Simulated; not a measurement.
System: Si(100)-2x1:H with two SH, 5 layers in a 7.7 x 15.3 Å surface cell, sampled on 2x1x1. Geometries come from PBE-D3(BJ) (plane waves to 420 eV, PAW). The slab states were run without spin polarisation. Energies are electronic; tops by NEB or saddle search, between local minima that need not be the lowest, in a single cell size. The saddle order is not shown.

Step: H2S attacks the fragment of TMA (twice exchanged) and alkane forms, starting from the surface left by an earlier step (the surface fragment of TMA exchanges a second ligand with a neighbouring S-H group), after CH4 has left.

**Question.** The k mesh is made denser (doubled along each surface axis, or two more points from three on) for single points on the same geometries. What does that buy, and at what cost?

**Answer.** The barrier goes from 0.59 eV to 0.59 eV and the reaction energy from -0.66 eV to -0.66 eV, for roughly 3 times the cost of a single point.

Here TMA is trimethylaluminium monomer, Al(CH3)3.
